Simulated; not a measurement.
The parent structure is La$_{3}$Ni$_{2}$O$_{7}$ (space group I4/mmm, No. 139; a = 3.7916 Å, c = 20.0148 Å; non-magnetic; the untilted tetragonal form known under high pressure, relaxed here at zero pressure, where the real compound is orthorhombic with tilted octahedra). Axes: x, y, z lie along a, b, c of the conventional cell.

Structures relaxed with PBEsol (PAW; 420 eV plane waves; scalar-relativistic without spin-orbit coupling).

Base:

Simulated powder pattern, Co Kα, λ = 1.79026 Å (kinematic, ideal powder, no thermal factors, no anomalous dispersion; the 10 strongest lines at most, above 2 %, up to 2θ = 90°):

```tsv
2θ (°)	I/Imax (%)	hkl
27.81	16	(101)
31.13	12	(006)
37.95	100	(105)
39.01	70	(110)
46.17	14	(107)
50.72	29	(116)
56.35	37	(200)
69.96	36	(215)
81.14	10	(2 0 10)
83.79	12	(220)
```

One thing is altered: biaxial strain +1.25 %, plane normal [001], relaxed out of plane (Cartesian); in-plane vectors clamped, the third vector and the atoms free.

**Question.** Predict the new powder pattern.

**Answer.** 
Simulated powder pattern, Co Kα, λ = 1.79026 Å (kinematic, ideal powder, no thermal factors, no anomalous dispersion; the 10 strongest lines at most, above 2 %, up to 2θ = 90°):

```json
[
 {"2θ (°)": "27.48", "I/Imax (%)": "17", "hkl": "(101)"},
 {"2θ (°)": "31.50", "I/Imax (%)": "12", "hkl": "(006)"},
 {"2θ (°)": "37.92", "I/Imax (%)": "100", "hkl": "(105)"},
 {"2θ (°)": "38.51", "I/Imax (%)": "72", "hkl": "(110)"},
 {"2θ (°)": "46.32", "I/Imax (%)": "14", "hkl": "(107)"},
 {"2θ (°)": "50.57", "I/Imax (%)": "29", "hkl": "(116)"},
 {"2θ (°)": "55.59", "I/Imax (%)": "38", "hkl": "(200)"},
 {"2θ (°)": "69.27", "I/Imax (%)": "36", "hkl": "(215)"},
 {"2θ (°)": "81.05", "I/Imax (%)": "10", "hkl": "(2 0 10)"},
 {"2θ (°)": "82.52", "I/Imax (%)": "12", "hkl": "(220)"}
]
```

The indices refer to the base's conventional cell; one index is shown for lines that coincide.

Stability against distortions was not tested. Starting moments died away, wholly or in part, for the base; another magnetic solution may exist. No Hubbard U is applied and the magnetic state is the run's own (La3Ni2O7 not spin-polarised; La3Ni2O7 non-magnetic); other magnetic orders, which need larger cells, were not tried and can change the gap. All final runs are without spin polarisation. An odd electron count without spin: La3Ni2O7.
